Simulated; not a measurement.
Start from SnTe in the rock salt structure (space group Fm-3m, No. 225; a = 6.409 Å).

Method: PBE, scalar-relativistic without spin-orbit coupling.

Base values:

* **Band gap**: 0.05 eV
* **Density**: 6.21 g/cm³

The change: full substitution Te → P; the structure is relaxed again.

**Question.** Estimate the effect on the band gap.

**Answer.** The band gap changes from 0.05 eV to zero.

**Question.** What does the calculation give for the density after the change?

**Answer.** The density decreases by 0.52 g/cm³, from 6.21 g/cm³ to 5.69 g/cm³.

Spin-orbit coupling, missing from the scalar runs, can matter with Te. No phonon test of stability was made. For SnP in this form, whether it has been made was not checked. The final runs are not spin-polarised. An odd electron count without spin: SnP. The zero or small gap of SnTe can change with the level of theory.
